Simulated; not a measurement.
Model: C(100) 2x1 dimer surface, 2 rows of 3 dimers, 6 layers, bottom layer H-capped and fixed, every top atom capped by H; cell 10.1 x 7.5 Å; about 4 Å thick over the host's atoms, 24 atoms held. Computed with PBE-D3(BJ) (plane waves to 420 eV, PAW). Sampling: 1x2x1 k points. The slab states were run without spin polarisation. Slab thickness, cell and mesh are as stated and are not converged limits. All energies are electronic energies at 0 K, without vibrations. Each state was relaxed from one prepared geometry.

One SiF2 a cell is brought to C(100)-2x1:H. Relaxed result near the molecule:

```
atom    x (Å)  y (Å)  z (Å)
------  -----  -----  -----
H(14)   3.134  0.624  7.370
H(30)   3.146  3.158  7.361
H(31)   0.647  3.142  7.374
H(63)   5.670  0.630  7.373
H(79)   5.674  3.144  7.373
Si(d0)  3.412  3.088  9.634
F(d1)   4.267  1.705  9.550
F(d2)   1.907  2.495  9.806
```

Q: What is the adsorption energy against the free SiF2 and the slab before, and how much of it is dispersion?

A: -0.30 eV (negative: bound); the D3 term gives -0.26 eV of it. Its closest contacts to the rest of the cell: Si(d0)...H(30) 2.29 Å, F(d1)...H(14) 2.68 Å, F(d1)...H(63) 2.80 Å.
